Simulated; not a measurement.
Starting geometry of a relaxation of a model of amorphous Si33O72 on silicon (111), as a relaxation without the moments of this run left it. It is a model cell: composition and starting density were chosen by hand.

```
O72Si113
1.0
    7.73575     0.00000     0.00000
    0.00000    13.39871     0.00000
    0.00000     0.00000    31.12553
Si O
113 72
Direct
  0.24083   0.08389   0.99733
  0.94920   0.35957   0.01611
  0.26596   0.59102   0.01182
  0.05864   0.83684   0.00996
  0.82031   0.09449   0.01581
  0.54569   0.32446   0.01000
  0.77089   0.61990   0.01890
  0.55118   0.84354   0.00851
  0.04975   0.99689   0.03896
  0.18929   0.28147   0.04252
  0.00564   0.52198   0.03849
  0.30007   0.75455   0.03636
  0.57042   0.00535   0.03529
  0.76142   0.24760   0.04876
  0.52590   0.53050   0.03804
  0.79809   0.77932   0.04126
  0.02166   0.00358   0.11536
  0.23698   0.24905   0.11660
  0.00780   0.50462   0.11427
  0.27244   0.75861   0.11327
  0.52476   0.00441   0.11197
  0.74791   0.25676   0.12254
  0.50832   0.50449   0.11371
  0.76936   0.75843   0.11609
  0.99613   0.16689   0.14416
  0.25580   0.41878   0.13899
  0.01941   0.67241   0.13821
  0.27462   0.92442   0.14029
  0.49588   0.16826   0.13986
  0.75624   0.42649   0.14279
  0.51542   0.67176   0.13959
  0.76864   0.92293   0.14144
  0.99859   0.16960   0.21936
  0.24916   0.41961   0.21513
  0.00702   0.67271   0.21436
  0.26402   0.92765   0.21673
  0.49918   0.17058   0.21578
  0.74918   0.42629   0.21873
  0.50483   0.67400   0.21631
  0.76024   0.92289   0.21737
  0.25348   0.09314   0.24509
  0.99630   0.33771   0.24176
  0.25218   0.58641   0.23931
  0.01539   0.83943   0.23900
  0.74684   0.08776   0.24351
  0.49902   0.33677   0.24078
  0.75453   0.59469   0.24353
  0.50776   0.84083   0.24275
  0.25052   0.10178   0.32176
  0.98285   0.33715   0.31752
  0.24337   0.58173   0.31461
  0.01626   0.84045   0.31418
  0.74620   0.08674   0.31940
  0.49176   0.33577   0.31650
  0.74682   0.59878   0.32060
  0.50127   0.84218   0.31941
  0.00726   0.00617   0.34111
  0.23518   0.26995   0.34890
  0.98494   0.50289   0.34178
  0.25607   0.74730   0.34098
  0.49288   0.00869   0.34778
  0.73407   0.25087   0.34591
  0.49859   0.50249   0.33917
  0.76352   0.77082   0.34353
  0.03671   0.98094   0.41535
  0.22185   0.26130   0.48692
  0.97501   0.46685   0.41601
  0.27626   0.69876   0.41339
  0.63426   0.98765   0.42202
  0.69793   0.23176   0.42249
  0.41249   0.47633   0.41055
  0.81344   0.85250   0.41115
  0.01136   0.13275   0.52024
  0.20358   0.34827   0.41982
  0.96362   0.61714   0.45442
  0.34396   0.02146   0.42047
  0.45123   0.16149   0.46141
  0.73848   0.39114   0.45114
  0.63968   0.75507   0.45599
  0.85577   0.09702   0.45243
  0.03871   0.49599   0.69600
  0.06647   0.18831   0.59292
  0.63529   0.05556   0.54755
  0.66365   0.15641   0.80385
  0.51412   0.26482   0.91171
  0.75217   0.81521   0.71855
  0.36769   0.85553   0.84284
  0.25254   0.52190   0.80650
  0.28830   0.60126   0.71139
  0.38725   0.47816   0.88987
  0.23871   0.00517   0.57367
  0.14371   0.76559   0.70942
  0.59516   0.99982   0.69068
  0.58193   0.69682   0.79382
  0.01339   0.13378   0.75535
  0.80359   0.19230   0.67148
  0.65624   0.82206   0.90656
  0.19780   0.33350   0.75138
  0.04127   0.57204   0.88131
  0.29092   0.35370   0.55258
  0.20735   0.11647   0.90181
  0.05089   0.80674   0.90615
  0.65071   0.55392   0.72664
  0.70386   0.82813   0.54345
  0.88251   0.22732   0.93497
  0.00730   0.47729   0.59643
  0.54771   0.81537   0.63831
  0.57957   0.32109   0.72940
  0.68629   0.44103   0.54694
  0.29868   0.96311   0.75488
  0.17095   0.80711   0.62904
  0.87889   0.63022   0.54465
  0.69567   0.59816   0.91883
  0.36226   0.75539   0.63428
  0.87105   0.75206   0.54335
  0.29893   0.59434   0.76618
  0.63875   0.25095   0.76925
  0.64079   0.70284   0.89542
  0.08706   0.83050   0.95677
  0.68734   0.28903   0.68595
  0.61227   0.44042   0.00635
  0.84308   0.53780   0.89126
  0.04924   0.38987   0.72300
  0.49320   0.39577   0.55774
  0.41173   0.74848   0.81942
  0.56416   0.46125   0.44672
  0.05637   0.45924   0.64593
  0.18178   0.20004   0.00255
  0.66478   0.09954   0.66714
  0.19271   0.85420   0.87271
  0.94420   0.15907   0.70729
  0.34541   0.93910   0.80470
  0.44376   0.08668   0.01031
  0.75573   0.65135   0.45361
  0.16328   0.08474   0.60935
  0.97362   0.59795   0.58962
  0.39960   0.16894   0.89714
  0.13620   0.02921   0.52814
  0.52205   0.53092   0.92249
  0.62802   0.78996   0.75910
  0.76598   0.38661   0.50392
  0.22675   0.27150   0.58972
  0.43288   0.36060   0.88667
  0.05422   0.20299   0.90613
  0.72077   0.24968   0.90166
  0.84880   0.55161   0.70460
  0.06112   0.68657   0.89794
  0.25725   0.85877   0.72846
  0.75833   0.93603   0.71062
  0.21160   0.05006   0.94714
  0.40883   0.52715   0.84178
  0.82784   0.41620   0.58499
  0.94669   0.77506   0.72788
  0.85773   0.85287   0.89679
  0.45739   0.02041   0.72964
  0.37005   0.31257   0.72190
  0.31014   0.57993   0.42313
  0.91210   0.21573   0.62738
  0.37053   0.34442   0.03783
  0.58094   0.78341   0.50523
  0.17769   0.89425   0.59311
  0.50234   0.92860   0.65449
  0.13092   0.03392   0.75280
  0.69542   0.56498   0.54207
  0.82932   0.12884   0.96403
  0.77404   0.62445   0.96538
  0.67555   0.76443   0.67397
  0.45034   0.75205   0.43233
  0.07417   0.56155   0.82927
  0.91736   0.32792   0.96417
  0.62739   0.81135   0.59121
  0.00619   0.59669   0.50526
  0.58941   0.84329   0.95548
  0.53276   0.88418   0.87338
  0.55098   0.10738   0.50229
  0.16454   0.44898   0.56347
  0.44570   0.00771   0.56811
  0.61774   0.43751   0.74133
  0.73793   0.94490   0.53422
  0.85702   0.11267   0.78924
  0.18631   0.50006   0.90481
  0.12826   0.22893   0.77113
  0.24020   0.40572   0.79202
  0.49544   0.28094   0.96316
  0.08662   0.71277   0.43809
```

These are PBE, scalar-relativistic without spin-orbit coupling (plane waves to 420 eV, PAW) values and carry that method's errors. Sampling: a 2×1×1 Γ-centred mesh; Fermi-Dirac width 0.01 eV; collinear spin, started from moments on atoms (at the end a net moment of 2.0 μB and an absolute one of 2.7 μB; no other order was tried). The cell may change along c alone.

Neighbours within Si-Si 2.60 Å, Si-O 1.90 Å, O-O 1.58 Å count as bonded. Two cations that share two anions don't count as bonded, nor two that share one unless they lie closer than Si-Si 2.38 Å.

Task: What does the relaxation do?

Result: The energy falls by 0 meV/atom in 5 steps, and the largest force component goes from 0.46 to 0.030 eV/Å. Self-consistency was reached. The volume changes by +0.1 %, to 3230.8 Å³ (the energy change holds a step of up to some meV/atom where a fresh plane-wave basis is taken at the new cell). Stress components of up to 0.9 GPa stay. Mean coordination at one set of cut-offs (Si-Si bonds count too; crystal and film together): Si 3.91 to 3.91, O 2.00 to 2.00.

Task: Which 2 atoms move most, and how (Å, apart from the cell's own change and a common shift)?

Result: 
```tsv
atom	dx	dy	dz
Si101	0.01	0.02	0.04
Si94	0.02	0.00	0.00
```
